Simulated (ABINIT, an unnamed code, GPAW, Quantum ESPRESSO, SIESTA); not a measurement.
One structure in several programs: LiAsF6 (R-3, 8 atoms in the cell)

Self-consistent single point.

```
LiAsF6
1.0
    2.47442     1.42860     4.37938
   -2.47442     1.42860     4.37938
    0.00000    -2.85721     4.37938
Li As F
1 1 6
Cartesian
  0.00000   0.00000   6.56907
  0.00000   0.00000   0.00000
  0.58922   1.54235   7.73971
 -0.58922  -1.54235   5.39843
 -1.63032  -0.26090   7.73971
  1.63032   0.26090   5.39843
  1.04110  -1.28145   7.73971
 -1.04110   1.28145   5.39843
```

Shared settings, as the unnamed code writes them: kpoints.mp_grid.grid = 1 1 1; scf.occupations.method = fixed. Potentials and cutoffs stand in the table.

```tsv
code	model	pressure (GPa)	largest force (eV/Å)	cutoff
ABINIT	PBEsol, norm-conserving pseudopotentials (PseudoDojo nc-sr-04 PBEsol standard)	0.44	0.801	42 Ha
SIESTA	GGA PBEsol, numerical atomic orbitals DZP, PseudoDojo PBEsol standard norm-conserving potentials (rewritten from UPF to PSML)	6.64	1.186	grid 400 Ry
unnamed code	PBEsol, PAW files made with PBE	0.21	0.793	default
Quantum ESPRESSO	PBEsol, GBRV 1.5 ultrasoft (PBESOL) pseudopotentials	3.76	0.578	40 Ry
GPAW	PBEsol, GPAW PAW datasets PBEsol (made by gpaw-setup)	–	0.634	950 eV
```

A dash marks a value that a program does not give, or that is left out as unsure.

The spread over the programs that give each value: pressure within 6.43 GPa; largest force within 0.608 eV/Å.

SIESTA uses small atom-centred bases, whose incompleteness enters pressures, forces and empty levels differently from a plane-wave cutoff. The unnamed code's pressure is given at a fixed set of plane waves, as the other plane-wave codes print theirs; with its correction for the finite basis it is 0.74 GPa (the shift of 0.53 GPa shows how far the cutoff is from converged). The pressure of GPAW is left out: its cutoff lies under the one at which its stress was checked. In the pressure, SIESTA (by 6.20) and Quantum ESPRESSO (by 3.32) lie more than 1 GPa from the median of the plane-wave programs.

On the base mesh (4 4 4) the same programs gave: the unnamed code pressure -2.22 GPa, gap on the mesh 5.257 eV; Quantum ESPRESSO pressure 1.24 GPa, gap on the mesh 5.175 eV; ABINIT pressure -1.91 GPa; SIESTA pressure 3.18 GPa.

The values differ from the base mesh's, so the mesh still matters here: the table compares the programs at equal settings.

The starting cell comes from a database of computed structures (which also holds hypothetical and non-ambient phases and stackings), without a prior relaxation at this level. Its lattice was rescaled by a random factor within 2.5 % of one.

Left out of this page: CP2K (on another mesh).

Keys are those of the unnamed code.
